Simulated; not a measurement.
**Ag2O, response to strain**

Take Ag₂O (space group Pn-3m, No. 224; a = 4.8124 Å) as the base.

Strains are applied to the cell and any free atomic positions relax.

The values are results of PBE (PAW; 420 eV plane waves; no SOC), not measurements.

Notes on the quantities. energy relative to the base: free energy F.

| isotropic strain (%) | energy relative to the base (meV/atom) |
|---|---|
| 0 | 0.0 |
| 0.6 | 1.3 |
| 1.2 | ? |
| 1.8 | 11.0 |
| 2.4 | 19.0 |
| 3 | 29.1 |

Problem. Fit ΔE = Aε² + Bε³ (ε in %) to the rows shown and predict the withheld row.

Solution. Least squares on the printed values gives A = 3.61 and B = -0.13 meV/atom (largest residual 0.1 meV/atom); this predicts 5.0 meV/atom, and the run gives 5.0 meV/atom, in agreement.

A case with no gap was solved on a k-mesh chosen for an insulator, which is coarse for it. Whether these cells are dynamically stable was not tested. No Hubbard U is applied, and correlation can decide whether such a compound is a metal. All final runs are without spin polarisation.
